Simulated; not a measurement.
Worked example: self-consistent single point of SrSi (Cm, 4 atoms in the cell) in the unnamed code.

Level of theory: PBEsol, default PAW files made with PBE (plane waves; the unnamed code).

The change in words: lattice scaled by 0.98; kpoints.mp_grid.grid: 8 8 8 → 5 5 5. Reference geometry:
```
SrSi
1.0
    2.42164    -5.67650     0.00000
    2.42164     5.67650     0.00000
    0.00000     0.00000     4.06799
Sr Si
2 2
Cartesian
  2.42164   1.57477   1.06700
  2.42164  -1.57477   3.05099
  2.42164   4.95320   1.01700
  2.42164  -4.95320   3.05099
```

Reference input (self-consistent single point, DFT, PBEsol, plane waves, default PAW files made with PBE): basis.ecutwfc = 420 eV; kpoints.mp_grid.grid = 8 8 8; hamiltonian.xc = pbesol; hamiltonian.pseudopotentials = {kind: paw} (the program's default PAW files); scf.occupations.method = fermi_dirac; scf.occupations.width = 0.1 eV. This run's input differs from it in these lines:

Unnamed-code input:
```diff
@@ -2,10 +2,10 @@
   lattice:
-    - [2.421638, -5.676499, 0.000000]
-    - [2.421638, 5.676499, 0.000000]
-    - [0.000000, 0.000000, 4.067987]
+    - [2.373205, -5.562969, 0.000000]
+    - [2.373205, 5.562969, 0.000000]
+    - [0.000000, 0.000000, 3.986627]
   atoms:
-    - { symbol: Sr, position_ang: [2.421638, 1.574774, 1.066996] }
-    - { symbol: Sr, position_ang: [2.421638, -1.574774, 3.050990] }
-    - { symbol: Si, position_ang: [2.421638, 4.953199, 1.016997] }
-    - { symbol: Si, position_ang: [2.421638, -4.953199, 3.050990] }
+    - { symbol: Sr, position_ang: [2.373205, 1.543279, 1.045656] }
+    - { symbol: Sr, position_ang: [2.373205, -1.543279, 2.989970] }
+    - { symbol: Si, position_ang: [2.373205, 4.854135, 0.996657] }
+    - { symbol: Si, position_ang: [2.373205, -4.854135, 2.989970] }
 basis:
@@ -13,3 +13,3 @@
 kpoints:
-  mp_grid: { grid: [8, 8, 8] }
+  mp_grid: { grid: [5, 5, 5] }
 hamiltonian:
```

Log, with long lists cut:

```
SCF iter   1: F=—  HF=-8229.511521 eV  |F-HF|=—  |Δ(HF+E_count)|=         —  Δρ=3.82e-3  dr2=3.98e-2  ethr=1.77e-3  ⟨swp⟩=8.1  Hψ=4677  notcnv=0
all-band conjugate gradients solve this SCF's bands
preconditioner: auto → Kerker (q_TF=auto, 2.188 Å⁻¹)
SCF iter   2: F=—  HF=-8229.505928 eV  |F-HF|=—  |Δ(HF+E_count)|=   5.59e-3  Δρ=2.25e-3  dr2=1.53e-2  ethr=1.42e-4  ⟨swp⟩=1.3  Hψ=1136  notcnv=0
SCF iter   3: F=—  HF=-8229.502351 eV  |F-HF|=—  |Δ(HF+E_count)|=   3.58e-3  Δρ=4.12e-4  dr2=1.32e-4  ethr=5.46e-5  ⟨swp⟩=2.0  Hψ=921  notcnv=0
SCF iter   4: F=—  HF=-8229.502365 eV  |F-HF|=—  |Δ(HF+E_count)|=   1.41e-5  Δρ=1.44e-4  dr2=2.78e-5  ethr=4.70e-7  ⟨swp⟩=2.0  Hψ=1188  notcnv=0
SCF iter   5: F=—  HF=-8229.502357 eV  |F-HF|=—  |Δ(HF+E_count)|=   8.88e-6  Δρ=3.35e-5  dr2=2.08e-6  ethr=9.94e-8  ⟨swp⟩=2.0  Hψ=1148  notcnv=0
SCF iter   6: F=—  HF=-8229.502357 eV  |F-HF|=—  |Δ(HF+E_count)|=   1.92e-7  Δρ=9.71e-6  dr2=1.57e-7  ethr=7.42e-9  ⟨swp⟩=2.3  Hψ=1165  notcnv=0
SCF iter   7: F=-8229.502357 eV  HF=-8229.502357 eV  |F-HF|=3.33e-9  |Δ(HF+E_count)|=  4.87e-10  Δρ=2.10e-6  dr2=9.99e-9  ethr=3.57e-10  ⟨swp⟩=7.3  Hψ=3669  notcnv=0
SCF 1 converged in 7 iterations: F = -8229.502357 eV  dr2 = 9.99e-9
Free energy (F): -8229.502357 eV
Internal energy: -8229.456187 eV  (E = F + TS)
E sigma→0 (E₀):  -8229.479272 eV
Entropy (-TS):   -0.046169 eV (-11.542 meV/atom)
Fermi energy:    8.140937 eV
--- Forces (eV/Å), atoms counted from 1 ---
  atom   1  Sr    -0.00000000     0.11848011    -0.17054768
  atom   2  Sr     0.00000000    -0.11541106     0.04390288
  atom   3  Si     0.00000000    -0.07931261     0.01445319
  atom   4  Si    -0.00000000     0.07624359     0.11219118
--- Stress (GPa, compression-positive) ---
        0.194704       0.000000      -0.000000
        0.000000       1.457564      -0.195832
       -0.000000      -0.195832       1.093193
  P = ⅓ Tr σ = 0.9152 GPa (9.152 kbar)
  The stress holds the Pulay correction. Without it, at fixed plane waves, as pw.x and ABINIT print it: P = 0.9039 GPa
```

The run converged in 7 iterations. Against the reference run the free energy goes down by 6.8 meV/atom, the pressure goes from -1.94 to 0.92 GPa and the largest force goes from 0.147 to 0.208 eV/Å.

The starting cell comes from a database of computed structures (which also holds hypothetical and non-ambient phases and stackings), without a prior relaxation at this level. Its lattice was rescaled by up to half a per cent. One atom was moved a little off its site on purpose. For this run, on top of that: lattice scaled by 0.98. The unnamed code's pressure includes its estimate of the finite-basis (Pulay) stress.
